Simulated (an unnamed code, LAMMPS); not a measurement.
Σ33 (118) [1-10] symmetric tilt, annealed from start 1, in Al (fcc). Cell 23.22 × 17.15 × 26.52 Å, Al624, 624 atoms. Prepared with Mendelev's EAM (Al_mm.eam.fs) run with LAMMPS: 40 ps at 600 K, cooling over 40 ps and minimisation with the cell free along the normal, at the potential's lattice parameter; then scaled to the PBE one. 

Basis: localised support functions (accuracy medium) on a full density matrix. k-points: zone centre alone; occupations: Fermi-Dirac, 0.10 eV; spin polarisation not allowed. Scalar-relativistic, no spin-orbit coupling.

Problem. What is the computed bonding (unnamed code with PBE, support functions at accuracy medium on the grid of 420 eV)?

Solution. 
* **coordination (neighbours within 3.338 Å)**: 1.9 % 10-fold, 17.3 % 11-fold, 75.0 % 12-fold, 5.8 % 13-fold
* **Al-Al bonds, mean ± spread**: 2.880 ± 0.104 Å
* **pressure**: -0.29 GPa
